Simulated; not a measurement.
```yaml
crystal:
  lattice:
    - [0.00000, 4.10481, 4.10481]
    - [4.10481, 0.00000, 4.10481]
    - [4.10481, 4.10481, 0.00000]
  atoms:
    - { symbol: Al, position: [0.00002, 0.99999, 0.99996] }
    - { symbol: Al, position: [0.00001, 0.00000, 0.50000] }
    - { symbol: Al, position: [0.00003, 0.49998, 0.99995] }
    - { symbol: Al, position: [0.00001, 0.49999, 0.49996] }
    - { symbol: Al, position: [0.50001, 0.00000, 0.99996] }
    - { symbol: Al, position: [0.50003, 0.99998, 0.49995] }
    - { symbol: Ti, position: [0.50000, 0.50000, 0.00000] }
    - { symbol: Al, position: [0.50002, 0.49999, 0.49996] }
    - { symbol: N, position: [0.24447, 0.24449, 0.25555] }
    - { symbol: N, position: [0.24999, 0.25001, 0.75005] }
    - { symbol: N, position: [0.24447, 0.75552, 0.25554] }
    - { symbol: N, position: [0.24446, 0.75553, 0.74451] }
    - { symbol: N, position: [0.75550, 0.24449, 0.25555] }
    - { symbol: N, position: [0.75551, 0.24448, 0.74450] }
    - { symbol: N, position: [0.74998, 0.75001, 0.25005] }
    - { symbol: N, position: [0.75551, 0.75553, 0.74451] }
```

Level of theory: PBE (plane waves to 420 eV, PAW). Spin–orbit coupling is left out; the runs are not spin-polarised. Its k-point mesh 5×5×5, Fermi–Dirac width 0.05 eV.

Q: Give the composition and order of this alloy cell, and its volume and bond lengths.

A: A 16-atom cell of (Al,Ti)N started in the rock salt structure, site fractions Al 0.875, Ti 0.125, short-range order -0.14 among the nearest mixed sites of the first mixed sublattice (0 is random, a negative value favours unlike neighbours), space group Fm-3m at the end, an ordered arrangement that its symmetry holds.
- volume per atom: 8.65 Å³
- Al–N bonds (within 1.22 times the sum of covalent radii): 2.046 Å on average, from 2.007 to 2.053 (42)
- N–Ti bonds (within 1.22 times the sum of covalent radii): 2.098 Å on average, from 2.098 to 2.098 (6)
